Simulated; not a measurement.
Take C (space group P-3m1, No. 164; a = 2.455 Å, c = 24.125 Å; a cell from a computed database, its experimental status unchecked; an AB-stacked graphene bilayer normal to the Cartesian z axis, with vacuum filling most of the cell along z) as the base.

Computed with r2SCAN+rVV10 (plane waves to 500 eV, PAW, spin-orbit coupling left out).

Before the change:

| Quantity | Result |
|---|---|
| Pressure | 0.0 GPa |
| Band gap | zero |

Modification: the cell is scaled by 1.0057 in all directions, atoms relaxed at fixed cell.

Problem. How does this affect the energy relative to the base?

Solution. The energy grows by 2.3 meV/atom.

Problem. What happens to the pressure?

Solution. The pressure (mean of the normal stresses over the whole cell, compression positive; the vacuum counts in the volume, so the value depends on its thickness) goes from zero to -1.3 GPa.

Problem. Estimate the effect on the band gap.

Solution. The band gap remains zero.

The mesh was chosen for an insulator and is coarse for the gapless case. The changed cell carries an imposed strain. Stability against distortions was not tested. This is not the structure that C has at room temperature and ambient pressure.

The program is an electronic-structure code.
